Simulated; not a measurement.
What uniaxial strain ε_xx = −0.50 % does to Sc

Consider Sc in the hcp (Mg type) structure (space group P6_3/mmc, No. 194; a = 3.318 Å, c = 5.186 Å; relaxed with 0.1 eV smearing). Axes: x lies along a and z along c of the hexagonal cell.

Modification: the cell is compressed by 0.50 % along x with no lateral relaxation; the atoms relax in the strained cell.

Level of theory: Kohn–Sham DFT with the PBE functional, run with PAW and 420 eV plane waves, scalar-relativistic without spin-orbit coupling. Settings: 20×20×11 k-points, 0.1 eV Fermi–Dirac smearing.

- Volume per atom: 24.60 Å³ (base 24.72 Å³)
- Space group: Cmcm (No. 63) (base P6_3/mmc (No. 194))
- Shortest interatomic distance: 3.219 Å (base 3.224 Å)
- Energy relative to the base (free energy F): +0.2 meV/atom
- Band gap: zero (base zero)
- Stress (xx, yy, zz, yz, xz, xy; compression positive): (0.5, 0.2, 0.1, 0.0, 0.0, 0.0) GPa

Final structure:

```
Sc
1.0
    3.30135     0.00000     0.00000
   -1.65068     2.87342     0.00000
    0.00000     0.00000     5.18600
Sc
2
Cartesian
  1.65068   0.95354   3.88950
  0.00000   1.91988   1.29650
```

Stability against distortions was not tested. All final runs are without spin polarisation.
